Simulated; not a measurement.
This concerns the formation energy of the neutral V_Ge in Ge (diamond, Fd-3m). Reaction: 63 Ge (diamond) → cell A.

Cell A: a supercell of 64 sites of Ge (diamond, Fd-3m) with one empty Ge site amid 4 Ge; spin state with PBE: run without spin, k-point mesh 2×2×2.
```xyz
63
Lattice="11.5235 0.0000 0.0000 0.0000 11.5235 0.0000 0.0000 0.0000 11.5235" Properties=species:S:1:pos:R:3 pbc="T T T"
Ge     2.8886    -0.0036     2.8886
Ge     1.4421     1.4421     1.4421
Ge     2.8886     2.8886    -0.0036
Ge     1.4566     4.3242     4.3242
Ge     0.0000     0.0000     0.0000
Ge     4.3242     1.4566     4.3242
Ge    -0.0036     2.8886     2.8886
Ge     4.3242     4.3242     1.4566
Ge     2.8886     0.0036     8.6350
Ge     1.4634     1.4634     7.1955
Ge     2.9474     2.9474     5.7830
Ge     1.4634     4.3280    10.0601
Ge     0.0000     0.0000     5.7618
Ge     4.3280     1.4634    10.0601
Ge     0.0036     2.8886     8.6350
Ge     4.5352     4.5352     6.9883
Ge     2.9474     5.7830     2.9474
Ge     1.4634     7.1955     1.4634
Ge     2.8886     8.6350     0.0036
Ge     1.4634    10.0601     4.3280
Ge     0.0000     5.7618     0.0000
Ge     4.5352     6.9883     4.5352
Ge     0.0036     8.6350     2.8886
Ge     4.3280    10.0601     1.4634
Ge     2.9474     5.7406     8.5761
Ge     1.4566     7.1993     7.1993
Ge     2.9474     8.5761     5.7406
Ge     1.4421    10.0814    10.0814
Ge     0.0000     5.7618     5.7618
Ge     4.3242     7.1993    10.0669
Ge    -0.0036     8.6350     8.6350
Ge     4.3242    10.0669     7.1993
Ge     8.6350     0.0036     2.8886
Ge     7.1955     1.4634     1.4634
Ge     8.6350     2.8886     0.0036
Ge     6.9883     4.5352     4.5352
Ge     5.7618     0.0000     0.0000
Ge    10.0601     1.4634     4.3280
Ge     5.7830     2.9474     2.9474
Ge    10.0601     4.3280     1.4634
Ge     8.6350    -0.0036     8.6350
Ge     7.1993     1.4566     7.1993
Ge     8.5761     2.9474     5.7406
Ge     7.1993     4.3242    10.0669
Ge     5.7618     0.0000     5.7618
Ge    10.0814     1.4421    10.0814
Ge     5.7406     2.9474     8.5761
Ge    10.0669     4.3242     7.1993
Ge     8.5761     5.7406     2.9474
Ge     7.1993     7.1993     1.4566
Ge     8.6350     8.6350    -0.0036
Ge     7.1993    10.0669     4.3242
Ge     5.7618     5.7618     0.0000
Ge    10.0669     7.1993     4.3242
Ge     5.7406     8.5761     2.9474
Ge    10.0814    10.0814     1.4421
Ge     8.5761     5.7830     8.5761
Ge     6.9883     6.9883     6.9883
Ge     8.5761     8.5761     5.7830
Ge     7.1955    10.0601    10.0601
Ge    10.0601     7.1955    10.0601
Ge     5.7830     8.5761     8.5761
Ge    10.0601    10.0601     7.1955
```

Reference: Ge (diamond, Fd-3m), 64 atoms in the cell, the relaxed perfect crystal repeated, atoms not moved again, k-point mesh 2×2×2 on the run's own vectors.

Computed with an electronic-structure code (plane waves, PAW), its PAW set soft_1, cutoff 500 eV. The structures are at rest with PBE, within the held lattices; other levels are single points on them. Neutral cells; Fermi-Dirac smearing of at most 0.05 eV in the solids, energies taken to zero width. The lattices are those relaxed with PBE, so at other levels the solids can be strained. Larger cells are relaxed from a start prepared with the learned potential CHGNet till forces fall under 0.03 eV/Å, which some starts already meet. A dispersion term (D3(BJ), or D4 for r2SCAN) was computed beside these levels and is taken off wherever the name lacks it. Nuclei at rest; no vibrational terms. No structure search was made; lower ones may exist. Values are for these cell sizes. Mesh and cell size may move defect energies by 0.1 eV or more. Cell A has symmetry P-43m within 0.02 Å and got no random move, so less symmetric positions, which may lie lower, weren't tried.

Task: What value does r2SCAN give?

Result: 3.12 eV, for 63 Ge (diamond) → cell A.

The program is a code for electronic structure.
